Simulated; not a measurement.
Base system: InAgTe2 in the chalcopyrite structure (space group I-42d, No. 122; a = 6.431 Å, c = 12.767 Å). Axes: x, y, z lie along a, b, c of the conventional cell.

The values are results of PBEsol, PAW, 420 eV (without spin-orbit coupling), not measurements.

Before the change:

```
Quantity                         Value
-----------------------------  -------
Band gap                       0.08 eV
Pressure                       0.0 GPa
Shortest interatomic distance  2.746 Å
```

The change: uniaxial strain ε_xx = +1.55 %, all other strain components held at zero; the atoms relax in the strained cell.

Q: Predict the new band gap, pressure and shortest interatomic distance.

A: The band gap shrinks from 0.08 eV to 0.03 eV; the pressure (mean of the normal stresses, compression positive) goes from zero to -0.7 GPa; the shortest interatomic distance grows by 0.016 Å to 2.762 Å.

With Te present, leaving out spin-orbit coupling can change the band edges. Stability against distortions was not tested. All final runs are without spin polarisation. The small gap of InAgTe2 can change with the level of theory.
